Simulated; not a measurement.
# What isotropic strain −2.43 % does to NbN

The reference is NbN in the rock salt structure (space group Fm-3m, No. 225; a = 4.4119 Å; relaxed with 0.1 eV smearing).

Now apply this change: the cell is scaled by 0.9757 in all directions; the atoms relax in the strained cell.

Computed with plane-wave PAW DFT at the r2SCAN level (unnamed code 500 eV), without spin-orbit coupling. k-mesh 23×23×23 (Γ-centred); smearing 0.1 eV (Fermi–Dirac).

The volume per atom drops by 0.76 Å³, from 10.73 Å³ to 9.97 Å³ and the space group is still Fm-3m (No. 225). The energy grows by 62 meV/atom and the pressure goes from zero to 27.9 GPa. The band gap stays zero.

Cost of the whole job for the changed cell (relaxation, final SCF and bands): around 40 core-seconds (rough).

Relaxations can't break the symmetry they start with, and stability was not tested.
